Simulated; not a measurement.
Defect migration in TiO2 (Pbcn): O vacancy, charge state +2. These are PBE, PAW (plane waves to 420 eV) values and carry that method's errors.

Cell of 96 host sites held at the relaxed PBE lattice; the Γ point alone; Fermi-Dirac width 0.01 eV, spin-restricted; finite-size errors left in. Energies are static. The charge state is imposed; whether it is stable for some Fermi level was not computed. Forms of the defect that were not tried may lie lower.

Barriers: single points on a 2×2×2 k-point mesh shifted by half a step at the bands' geometries.

Relaxed starting cell (atoms counted from 1):

```
Ti32O63
1.0
    9.15828     0.00000     0.00000
    0.00000    11.14777     0.00000
    0.00000     0.00000     9.84642
Ti O
32 63
Direct
  0.25365   0.33924   0.37263
  0.23076   0.33621   0.84801
  0.24934   0.84027   0.37557
  0.25178   0.84010   0.87784
  0.74927   0.33954   0.37296
  0.75141   0.33821   0.87433
  0.74927   0.83896   0.37756
  0.74596   0.84188   0.87141
  0.23673   0.15010   0.13398
  0.24900   0.15639   0.61664
  0.25333   0.66012   0.12413
  0.24552   0.66378   0.62810
  0.74978   0.16119   0.12244
  0.74432   0.16084   0.62822
  0.76339   0.67133   0.11760
  0.74993   0.66209   0.62843
  0.00257   0.40942   0.12238
  0.98622   0.41930   0.61393
  0.00133   0.90926   0.12745
  0.00028   0.90949   0.62725
  0.52958   0.44134   0.14141
  0.49951   0.40861   0.62576
  0.50217   0.91059   0.12671
  0.49806   0.91154   0.62366
  0.98998   0.08772   0.38197
  0.00139   0.08997   0.87563
  0.00417   0.58955   0.36958
  0.00271   0.58877   0.87433
  0.50254   0.09008   0.37129
  0.49440   0.09071   0.87649
  0.49495   0.59292   0.38794
  0.49899   0.58731   0.87291
  0.36389   0.30768   0.53772
  0.36475   0.80854   0.04121
  0.36464   0.80944   0.53988
  0.86597   0.30930   0.03904
  0.86300   0.30900   0.53872
  0.86419   0.80912   0.03872
  0.86442   0.80929   0.54212
  0.13647   0.18854   0.45562
  0.14380   0.19503   0.96045
  0.13604   0.68961   0.45976
  0.13691   0.68929   0.96057
  0.63513   0.19018   0.45899
  0.63158   0.19160   0.96085
  0.63636   0.69224   0.46199
  0.63506   0.68819   0.95983
  0.38906   0.44097   0.28824
  0.38478   0.43722   0.79074
  0.38442   0.94121   0.28915
  0.38469   0.94111   0.79039
  0.88946   0.43760   0.28772
  0.88393   0.44019   0.78819
  0.88438   0.93993   0.29131
  0.88655   0.94172   0.79270
  0.11037   0.05189   0.21403
  0.11443   0.06010   0.71002
  0.11688   0.55813   0.20752
  0.11480   0.55921   0.70949
  0.61456   0.05920   0.20876
  0.61231   0.05966   0.70979
  0.62419   0.56458   0.21606
  0.61403   0.55811   0.71011
  0.11502   0.43912   0.45545
  0.11580   0.43840   0.95593
  0.11352   0.93924   0.46218
  0.11572   0.94179   0.96270
  0.61358   0.44080   0.46019
  0.61150   0.43615   0.96181
  0.61403   0.94097   0.45939
  0.61327   0.94089   0.95960
  0.38433   0.06514   0.03991
  0.38605   0.05776   0.53840
  0.38693   0.55299   0.04240
  0.38437   0.55913   0.54335
  0.88713   0.06102   0.04053
  0.88344   0.05880   0.54289
  0.88824   0.55874   0.04021
  0.88555   0.55958   0.53779
  0.14913   0.30771   0.19784
  0.12775   0.30958   0.69910
  0.13519   0.80771   0.21014
  0.13652   0.80845   0.71131
  0.63789   0.31085   0.20894
  0.63581   0.30783   0.70907
  0.63638   0.81052   0.20983
  0.63545   0.80916   0.70941
  0.36584   0.19109   0.28343
  0.36038   0.19441   0.79157
  0.36563   0.68978   0.29098
  0.36479   0.68978   0.79158
  0.86449   0.18979   0.28986
  0.86398   0.19003   0.79210
  0.86722   0.69108   0.28884
  0.86483   0.69008   0.79024
```
Cell charge +2.

End state 1 differs by these moves (Å; atoms that move under 0.08 Å are left out):

```
atom  element     Δx     Δy     Δz
----  -------  -----  -----  -----
1          Ti  -0.02   0.04   0.10
2          Ti   0.30   0.15   0.18
8          Ti  -0.08  -0.15   0.11
9          Ti   0.30   0.15   0.18
10         Ti  -0.02   0.04   0.10
15         Ti  -0.08  -0.15   0.11
18         Ti   0.11  -0.11   0.14
20         Ti   0.05  -0.03  -0.15
21         Ti  -0.28  -0.35  -0.17
22         Ti   0.10   0.04  -0.08
25         Ti   0.10   0.04  -0.08
26         Ti  -0.28  -0.35  -0.17
29         Ti   0.11  -0.11   0.14
31         Ti   0.05  -0.03  -0.15
41          O   1.95   1.22   0.78
49          O   0.05   0.12  -0.05
55          O  -0.10  -0.07  -0.09
56          O   0.05   0.12  -0.05
62          O  -0.10  -0.07  -0.09
80          O  -0.08  -0.03   0.10
81          O   0.06  -0.01   0.17
88          O   0.06  -0.01   0.17
89          O  -0.08  -0.03   0.10
```

Question: Give the forward and backward barriers to end state 1 at the level PBE, PAW.

Answer: forward 0.45 eV, backward 0.45 eV; at the saddle point atom 41 has neighbours 2 Ti at 1.81 Å. The saddle point's order was not checked, and it lies on a symmetry element of the cell, where a band can be held.

End state 2 differs by these moves (Å; atoms that move under 0.08 Å are left out):

```
atom  element     Δx     Δy     Δz
----  -------  -----  -----  -----
1          Ti  -0.16   0.11   0.11
2          Ti   0.17   0.07   0.18
7          Ti   0.13  -0.12  -0.10
8          Ti   0.04  -0.05   0.07
9          Ti  -0.05   0.14  -0.35
10         Ti   0.04   0.04   0.06
15         Ti  -0.16  -0.16   0.04
18         Ti   0.03  -0.09   0.18
20         Ti   0.04   0.00  -0.08
21         Ti  -0.32  -0.37  -0.15
24         Ti  -0.03  -0.06   0.14
25         Ti   0.12   0.02  -0.09
26         Ti  -0.14  -0.11  -0.11
27         Ti  -0.03   0.00   0.08
29         Ti   0.25  -0.36   0.20
31         Ti   0.07  -0.05  -0.11
40          O   0.12   0.03  -0.08
41          O  -0.15  -0.06  -0.11
48          O  -0.04  -0.08   0.02
56          O   0.05   0.10  -0.08
62          O  -0.10  -0.07  -0.06
64          O  -0.04   0.09   0.08
70          O   0.09  -0.07   0.07
77          O   0.05   0.03  -0.05
80          O  -0.05  -0.04   0.12
81          O   0.08   0.01   0.06
88          O  -0.05   1.27  -2.38
```

Question: Give the forward and backward barriers to end state 2 at the level PBE, PAW.

Answer: forward 1.08 eV, backward 1.08 eV; at the saddle point atom 88 has neighbours Ti at 1.83, 2 Ti at 2.24 Å. The saddle point's order was not checked.

End state 3 differs by these moves (Å; atoms that move under 0.08 Å are left out):

```tsv
atom	element	Δx	Δy	Δz
2	Ti	0.23	0.05	0.28
3	Ti	0.05	0.03	0.12
5	Ti	0.10	-0.02	0.08
7	Ti	-0.03	0.01	-0.08
9	Ti	0.10	0.12	-0.08
10	Ti	0.03	0.06	0.06
11	Ti	-0.30	0.35	0.17
15	Ti	-0.15	-0.13	0.04
16	Ti	0.13	0.08	-0.15
18	Ti	0.18	-0.09	0.14
19	Ti	-0.13	0.13	-0.10
21	Ti	-0.15	-0.46	-0.08
22	Ti	0.01	-0.02	-0.09
25	Ti	0.10	0.01	-0.05
31	Ti	0.01	-0.04	-0.15
32	Ti	0.19	-0.01	-0.25
49	O	0.04	0.08	0.00
56	O	0.03	0.10	-0.05
62	O	-0.21	-0.08	-0.18
63	O	0.08	0.02	-0.11
69	O	-0.05	0.10	-0.02
74	O	-0.19	-2.65	-0.03
80	O	-0.12	0.02	0.10
81	O	0.09	0.00	0.10
82	O	-0.09	0.08	0.05
84	O	0.02	-0.10	0.05
```

Question: What is the computed forward and backward barriers to end state 3 (PBE, PAW)?

Answer: forward 1.20 eV, backward 1.20 eV; at the saddle point atom 74 has neighbours Ti at 1.80, Ti at 2.19 Å. The saddle point's order was not checked.

End state 4 differs by these moves (Å; atoms that move under 0.08 Å are left out):

```
atom  element     Δx     Δy     Δz
----  -------  -----  -----  -----
1          Ti  -0.30  -0.35   0.19
2          Ti   0.18   0.05   0.27
6          Ti   0.11  -0.09  -0.10
9          Ti   0.13   0.14  -0.11
10         Ti   0.05   0.00   0.21
12         Ti   0.02  -0.05  -0.07
14         Ti   0.01  -0.01  -0.08
15         Ti  -0.14  -0.13   0.08
16         Ti   0.09   0.00   0.04
18         Ti   0.13  -0.10   0.09
21         Ti  -0.10  -0.31  -0.43
25         Ti  -0.03  -0.11  -0.14
30         Ti   0.09  -0.05   0.02
31         Ti   0.17   0.07  -0.04
32         Ti   0.02   0.07  -0.06
40          O  -0.10  -0.04   0.10
41          O  -0.07  -0.04   0.00
48          O  -0.22  -1.43  -2.44
56          O   0.04   0.11  -0.04
62          O  -0.17  -0.11  -0.06
68          O  -0.12   0.01  -0.12
69          O   0.10   0.04  -0.12
75          O   0.00  -0.01  -0.10
80          O  -0.10   0.06   0.14
81          O   0.08  -0.01   0.11
88          O  -0.03   0.06   0.09
```

Question: What is the computed forward and backward barriers to end state 4 (PBE, PAW)?

Answer: forward 1.44 eV, backward 1.44 eV; at the saddle point atom 48 has neighbours Ti at 1.73 Å. The saddle point's order was not checked.

End state 5 differs by these moves (Å; atoms that move under 0.08 Å are left out):

```json
[
 {"atom": "1", "element": "Ti", "Δx": "0.14", "Δy": "-0.03", "Δz": "0.30"},
 {"atom": "2", "element": "Ti", "Δx": "0.14", "Δy": "0.03", "Δz": "0.30"},
 {"atom": "9", "element": "Ti", "Δx": "0.24", "Δy": "0.00", "Δz": "-0.17"},
 {"atom": "10", "element": "Ti", "Δx": "0.02", "Δy": "0.00", "Δz": "0.17"},
 {"atom": "12", "element": "Ti", "Δx": "0.08", "Δy": "0.00", "Δz": "-0.05"},
 {"atom": "14", "element": "Ti", "Δx": "0.10", "Δy": "0.00", "Δz": "-0.06"},
 {"atom": "15", "element": "Ti", "Δx": "-0.25", "Δy": "0.00", "Δz": "0.15"},
 {"atom": "17", "element": "Ti", "Δx": "-0.29", "Δy": "0.36", "Δz": "-0.13"},
 {"atom": "18", "element": "Ti", "Δx": "0.13", "Δy": "-0.12", "Δz": "0.11"},
 {"atom": "21", "element": "Ti", "Δx": "-0.29", "Δy": "-0.36", "Δz": "-0.13"},
 {"atom": "22", "element": "Ti", "Δx": "0.13", "Δy": "0.12", "Δz": "0.11"},
 {"atom": "25", "element": "Ti", "Δx": "0.14", "Δy": "0.03", "Δz": "-0.08"},
 {"atom": "27", "element": "Ti", "Δx": "-0.03", "Δy": "-0.02", "Δz": "0.08"},
 {"atom": "28", "element": "Ti", "Δx": "0.02", "Δy": "0.05", "Δz": "-0.11"},
 {"atom": "30", "element": "Ti", "Δx": "0.14", "Δy": "-0.03", "Δz": "-0.08"},
 {"atom": "31", "element": "Ti", "Δx": "0.02", "Δy": "-0.05", "Δz": "-0.11"},
 {"atom": "32", "element": "Ti", "Δx": "-0.03", "Δy": "0.02", "Δz": "0.08"},
 {"atom": "33", "element": "O", "Δx": "0.08", "Δy": "0.02", "Δz": "0.14"},
 {"atom": "41", "element": "O", "Δx": "-0.09", "Δy": "-0.04", "Δz": "0.07"},
 {"atom": "48", "element": "O", "Δx": "-0.05", "Δy": "-0.03", "Δz": "0.06"},
 {"atom": "56", "element": "O", "Δx": "0.05", "Δy": "0.15", "Δz": "-0.03"},
 {"atom": "62", "element": "O", "Δx": "-0.11", "Δy": "-0.07", "Δz": "-0.05"},
 {"atom": "65", "element": "O", "Δx": "-0.05", "Δy": "0.03", "Δz": "0.06"},
 {"atom": "72", "element": "O", "Δx": "0.05", "Δy": "-0.15", "Δz": "-0.03"},
 {"atom": "78", "element": "O", "Δx": "-0.11", "Δy": "0.07", "Δz": "-0.05"},
 {"atom": "80", "element": "O", "Δx": "1.85", "Δy": "0.00", "Δz": "-1.43"},
 {"atom": "81", "element": "O", "Δx": "0.08", "Δy": "-0.02", "Δz": "0.14"},
 {"atom": "88", "element": "O", "Δx": "-0.09", "Δy": "0.04", "Δz": "0.07"}
]
```

Question: Give the forward and backward barriers to end state 5 at the level PBE, PAW.

Answer: forward 1.32 eV, backward 1.32 eV; at the saddle point atom 80 has neighbours Ti at 1.81 Å. The saddle point's order was not checked.
